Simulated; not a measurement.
System: GaSe (P-6m2, No. 187). Method: r²SCAN (PAW).

Run with plane-wave cutoff 560 eV, 12×12×2 k mesh (along the axes of the cell as run), Fermi–Dirac smearing 0.01 eV, scalar-relativistic PAW data made under PBE.

Cell (relaxed at this level):

```yaml
crystal:
  lattice:
    - [3.77211, 0.00000, 0.00000]
    - [-1.88605, 3.26674, 0.00000]
    - [0.00000, 0.00000, 16.66638]
  atoms:
    - { symbol: Ga, position: [0.00000, 0.00000, 0.07318] }
    - { symbol: Ga, position: [0.00000, 0.00000, 0.92682] }
    - { symbol: Ga, position: [0.66667, 0.33333, 0.42682] }
    - { symbol: Ga, position: [0.66667, 0.33333, 0.57318] }
    - { symbol: Se, position: [0.66667, 0.33333, 0.85766] }
    - { symbol: Se, position: [0.66667, 0.33333, 0.14234] }
    - { symbol: Se, position: [0.33333, 0.66667, 0.64234] }
    - { symbol: Se, position: [0.33333, 0.66667, 0.35766] }
```

Question: Give the computed band gap.

Answer: 
- band gap = 1.59 eV (on the SCF k mesh)

Note: the volume lies 6 % above that of the published cell; the cell has widely spaced layers and the level no dispersion term, so their spacing and the moduli can rest on weak binding.

Spin–orbit coupling is not included.

Static lattice: no zero-point or thermal effects.

The program is a code for electronic structure.
